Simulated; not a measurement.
Consider HfC in the rock salt structure (space group Fm-3m, No. 225; a = 4.651 Å; relaxed with 0.1 eV smearing). Axes: x, y, z lie along the cube axes.

All numbers come from PBE, no spin-orbit coupling.

For the base:

| Item | Result |
|---|---|
| Volume per atom | 12.58 Å³ |

Modification: 2 GPa uniaxial tension along z; all other stress components relax to zero.

Question: How does this affect the energy relative to the base, mean lateral Poisson ratio, volume per atom and secant Young's modulus along z?

Answer: The energy increases by 0.3 meV/atom; the mean lateral Poisson ratio amounts to 0.17; the volume per atom increases by 0.04 Å³ (12.58 Å³ → 12.62 Å³); the secant Young's modulus along z amounts to 450 GPa.

Only the symmetry that the load breaks is released, and stability is untested.
